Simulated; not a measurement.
Start of a relaxation of (Si)2/(AlP)8 zinc blende (110) superlattice on Si:

```
CELL_PARAMETERS angstrom
      3.86904     0.00000     0.00000
      0.00000     5.46735     0.00000
      0.00000     0.00000    19.53760
ATOMIC_POSITIONS crystal
  Si 0.00000 0.00000 0.00000
  Si 0.50000 0.25000 0.00000
  Si 0.50000 0.50000 0.09902
  Si 0.00000 0.75000 0.09902
  Al 0.00000 0.00000 0.19865
  P  0.50000 0.25000 0.19865
  Al 0.50000 0.50000 0.29889
  P  0.00000 0.75000 0.29889
  Al 0.00000 0.00000 0.39914
  P  0.50000 0.25000 0.39914
  Al 0.50000 0.50000 0.49938
  P  0.00000 0.75000 0.49938
  Al 0.00000 0.00000 0.59963
  P  0.50000 0.25000 0.59963
  Al 0.50000 0.50000 0.69988
  P  0.00000 0.75000 0.69988
  Al 0.00000 0.00000 0.80012
  P  0.50000 0.25000 0.80012
  Al 0.50000 0.50000 0.90037
  P  0.00000 0.75000 0.90037
```

The numbers are results of PBE (plane waves to 420 eV, PAW), not measurements. No spin–orbit coupling. Its k-point mesh 6×5×2, Fermi–Dirac width 0.01 eV.

Held fixed: cell quantities a, b, angles; free forces relaxed under 0.02 eV/Å.

Task: What does it relax into, and how much energy is released?

Result: The energy falls by 0.170 eV, and the end has space group Pmn2_1, which the start had and the run cannot lower.

```
CELL_PARAMETERS angstrom
      3.86904     0.00000     0.00000
      0.00000     5.46735     0.00000
      0.00000     0.00000    19.54834
ATOMIC_POSITIONS crystal
  Si 0.00000 0.97274 0.99998
  Si 0.50000 0.22084 0.00110
  Si 0.50000 0.47274 0.09903
  Si 0.00000 0.72084 0.09791
  Al 0.00000 0.99739 0.19763
  P  0.50000 0.25413 0.19948
  Al 0.50000 0.50958 0.29902
  P  0.00000 0.76035 0.30002
  Al 0.00000 0.00807 0.39987
  P  0.50000 0.25952 0.39891
  Al 0.50000 0.50790 0.49913
  P  0.00000 0.75949 0.49984
  Al 0.00000 0.00790 0.59989
  P  0.50000 0.25949 0.59917
  Al 0.50000 0.50807 0.69914
  P  0.00000 0.75952 0.70010
  Al 0.00000 0.00958 0.80000
  P  0.50000 0.26035 0.79900
  Al 0.50000 0.49739 0.90138
  P  0.00000 0.75413 0.89954
```
